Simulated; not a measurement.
We consider PbI2 (R-3m, No. 166, 6 atoms in the cell; start mp-540789), described by r²SCAN+rVV10 (plane waves, PAW).

Run with plane-wave cutoff 560 eV, 8×8×8 k mesh, Fermi–Dirac smearing 0.01 eV, scalar-relativistic PAW data made under PBE.

Cell (relaxed at this level):

```xyz
6
Lattice="2.2796 1.3161 14.1439 -2.2796 1.3161 14.1439 0.0000 -2.6322 14.1439" Properties=species:S:1:pos:R:3 pbc="T T T"
Pb     0.0000     0.0000     0.0000
Pb     0.0000     0.0000    21.2159
I      0.0000     0.0000    37.2419
I      0.0000     0.0000     5.1899
I      0.0000     0.0000    30.1694
I      0.0000     0.0000    12.2624
```

Q: Give the computed band gap.

A: 
* **band gap**: 2.60 eV (on the SCF k mesh)

Note: the relaxation could not lower the start's symmetry, so the cell can be a saddle point above a distorted one.

Spin–orbit coupling is not included; with these elements it can move the gap by several tenths of an eV or more.

Computed values are for the static lattice.

Computing time: about 8 core-minutes (a rough figure).

A start named mp-… is a Materials Project structure, which need not be a measured phase.
